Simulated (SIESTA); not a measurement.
Band structure of N2 (P2_13, 8 atoms in the cell).

```
CELL_PARAMETERS angstrom
      5.81510     0.00000     0.00000
      0.00000     5.81510     0.00000
      0.00000     0.00000     5.81510
ATOMIC_POSITIONS crystal
  N  0.06390 0.06390 0.06390
  N  0.43610 0.93610 0.56390
  N  0.56390 0.43610 0.93610
  N  0.93610 0.56390 0.43610
  N  0.95414 0.95414 0.95414
  N  0.54586 0.04586 0.45414
  N  0.45414 0.54586 0.04586
  N  0.04586 0.45414 0.54586
```

Level of theory: SIESTA with GGA PBE, numerical atomic orbitals DZP, PseudoDojo PBE standard norm-conserving potentials (rewritten from UPF to PSML).

Settings: XC.functional = GGA; XC.authors = PBE; potentials = PseudoDojo PBE standard; PAO.BasisSize = DZP; PAO.EnergyShift = 0.005 Ry; MeshCutoff = 400 Ry; kgrid.MonkhorstPack = 6 6 6; OccupationFunction = FD; ElectronicTemperature = 0.02 eV; MaxSCFIterations = 150; SCF.Mixer.Method = Broyden; SCF.Mixer.Weight = 0.25; SCF.Mixer.History = 6; SCF.DM.Tolerance = 1.0E-04.

The starting cell comes from a database of computed structures (which also holds hypothetical and non-ambient phases and stackings), without a prior relaxation at this level. Values carry the incompleteness of an atom-centred basis.

Question: Predict the gap along the standard path and the places of the band edges.

Answer: The gap along the path is 7.65 eV, from X to a point between Γ and X; the smallest direct gap on it is 7.67 eV.

Levels in eV from the top of the valence band on the path, bands 17 to 21:
```csv
point,17,18,19,20,21
Γ,-0.54,-0.02,-0.02,-0.02,7.65
X,-0.24,-0.24,0.00,0.00,7.78
M,-0.14,-0.14,-0.11,-0.11,8.02
R,-0.16,-0.16,-0.16,-0.16,8.03
```

Higher empty bands are left out: an atom-centred basis made for the valence describes them poorly.
